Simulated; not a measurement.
Start from KNbO$_{3}$ in the cubic perovskite structure (space group Pm-3m, No. 221).

```
KNbO3
1.0
    3.99619     0.00000     0.00000
    0.00000     3.99619     0.00000
    0.00000     0.00000     3.99619
K Nb O
1 1 3
Direct
  0.00000   0.00000   0.00000
  0.50000   0.50000   0.50000
  0.00000   0.50000   0.50000
  0.50000   0.50000   0.00000
  0.50000   0.00000   0.50000
```

Cartesian axes are those of the cell as printed.

Method: r2SCAN/PAW, no spin-orbit coupling.

The change: uniaxial strain ε_zz = +1.19 %, all other strain components held at zero; the atoms relax in the strained cell.

Task: Predict the stress tensor and what it implies for the stiffness.

Result: Stress of the strained cell less that of the base (GPa, compression positive):
```
  -0.93    0.00    0.00
   0.00   -0.93    0.00
   0.00    0.00   -4.74
```

Then −Δσ_ii/ε with ε = 0.0119 gives relaxed-ion elastic constants: C33 ≈ 398 GPa, C13 ≈ 78 GPa and C23 ≈ 78 GPa.

No phonon test of stability was made. Many cubic perovskites are stable only at high temperature; tilts and polar distortions were not tested. This is not the structure that KNbO3 has at room temperature and ambient pressure.
